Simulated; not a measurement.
Starting geometry of a relaxation of a model of amorphous Ta18O40, as a machine-learned potential (CHGNet) left it. It is a model cell: composition and starting density were chosen by hand, and all elements were melted together. Formal charges leave 10 electrons over.

```xyz
58
Lattice="9.5593 0.0000 0.0000 0.0000 9.5593 0.0000 0.0000 0.0000 9.5593" Properties=species:S:1:pos:R:3 pbc="T T T"
Ta     5.4205     9.0416     4.0776
Ta     6.2801     3.2516     7.0574
Ta     0.6089     5.1287     9.0360
Ta     0.2328     1.9807     7.8458
Ta     7.7239     4.1498     2.9945
Ta     6.2652     5.1360     0.6562
Ta     3.6107     0.1356     8.0710
Ta     4.5537     5.3697     4.7943
Ta     2.2654     7.3192     6.7226
Ta     0.4912     2.2786     4.1332
Ta     6.7305     0.0355     7.6385
Ta     7.3339     0.8393     1.8040
Ta     2.6746     5.2585     1.5234
Ta     0.7983     8.5779     0.4834
Ta     3.4837     1.4818     2.1788
Ta     1.7111     8.5416     3.4059
Ta     8.3138     6.2417     7.7051
Ta     3.6585     2.9492     8.9178
O      6.8967     0.6396     9.5508
O      2.9808     9.1541     6.3334
O      4.6527     5.8393     1.2382
O      4.9796     1.6432     7.5802
O      2.3585     8.1768     8.6577
O      8.2416     2.0342     3.1740
O      3.5634     3.3114     1.4352
O      8.9372     9.3799     1.5910
O      2.2580     2.3595     3.5009
O      7.7269     1.8296     7.2097
O      7.5218     4.6515     6.8120
O      9.4011     3.2407     9.1182
O      0.7539     6.2099     7.1425
O      1.6917     7.3213     4.8272
O      0.2594     0.3056     8.6883
O      4.0411     1.1047     0.3188
O      2.3064     1.8825     8.0121
O      5.1681     8.5565     8.0701
O      5.3663     1.2704     2.8059
O      6.7841     8.7876     2.7861
O      6.7108     6.3103     8.8622
O      9.3723     7.0585     9.4454
O      7.6233     5.7352     1.9372
O      1.8409     7.2825     1.8871
O      5.1390     7.2060     4.4463
O      6.1955     0.1173     5.6289
O      4.8314     3.7516     5.9133
O      0.5193     0.2718     4.1134
O      0.6099     2.3882     5.9778
O      3.6355     6.0831     6.4034
O      3.5008     9.3563     3.6159
O      7.9985     8.2987     7.3710
O      1.9816     0.2894     1.6663
O      0.9041     4.6568     1.5298
O      9.3724     4.1278     3.9902
O      3.2499     5.1629     3.5244
O      6.9000     3.2649     1.4388
O      6.2337     4.6476     4.0109
O      5.4987     3.8544     8.7684
O      2.7633     4.7187     9.0188
```

The numbers are results of PBE, scalar-relativistic without spin-orbit coupling (plane waves to 420 eV, PAW), not measurements. Sampling: the zone centre alone; Fermi-Dirac width 0.02 eV; no spin polarisation. The cell may change its volume and shape.

Neighbours within Ta-Ta 3.12 Å, Ta-O 2.50 Å, O-O 1.58 Å count as bonded. Two cations that share two anions don't count as bonded, nor two that share one unless they lie closer than Ta-Ta 3.04 Å.

Problem. What does the relaxation do?

Solution. The energy falls by 59 meV/atom in 21 steps, and the largest force component goes from 2.57 to 0.019 eV/Å. The calculation finished and met its thresholds. The volume changes by -0.5 %, to 869.1 Å³ (the energy change holds a step of up to some meV/atom where a fresh plane-wave basis is taken at the new cell). Stress components of up to 0.0 GPa stay. Mean coordination at one set of cut-offs (metal atoms count anions alone where O, N, F or Cl are present): Ta 5.39 to 5.33, O 2.42 to 2.40. A later run seeded with moments lost them.

Problem. Which 12 atoms move most, and how (Å, apart from the cell's own change and a common shift)?

Solution. 
| atom | dx | dy | dz |
|---|---|---|---|
| O20 | -0.69 | -0.07 | 0.19 |
| O39 | -0.19 | 0.59 | 0.12 |
| O29 | -0.51 | 0.35 | 0.05 |
| O30 | 0.31 | 0.18 | -0.49 |
| O36 | -0.14 | 0.13 | -0.48 |
| O55 | 0.24 | 0.42 | -0.16 |
| O42 | 0.44 | -0.16 | 0.15 |
| O47 | -0.26 | -0.37 | -0.08 |
| Ta14 | 0.29 | -0.32 | 0.12 |
| Ta6 | 0.15 | 0.40 | -0.03 |
| O38 | 0.32 | -0.08 | 0.22 |
| O23 | 0.33 | -0.03 | 0.20 |
